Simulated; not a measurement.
The reference is TlCl in the CsCl type structure (space group Pm-3m, No. 221; a = 3.769 Å). Axes: x, y, z lie along the cube axes.

Computed with PBEsol, no SOC.

Base values:

* **Valley order**: X along ⟨100⟩ 1.79 eV; R along ⟨111⟩ 2.19 eV

The change: tensile biaxial strain of 2.50 % in the plane normal to [111], as in epitaxy on a mismatched substrate; the out-of-plane cell vector and the atoms relax.

Question: Predict the new in-plane stress, out-of-plane strain and valley order.

Answer: The mean in-plane stress (compression positive) amounts to -1.0 GPa; the out-of-plane strain comes out as -2.13 %; the valley order (the lowest conduction-band minima on the path, energy above the VBM, named in the base's zone) changes from X along ⟨100⟩ 1.79 eV; R along ⟨111⟩ 2.19 eV to X along [100] 1.85 eV; R along [111] 2.20 eV.

With Tl present, leaving out spin-orbit coupling can change the band edges. The levels and masses belong to the bands next to the band gap. No phonon test of stability was made.
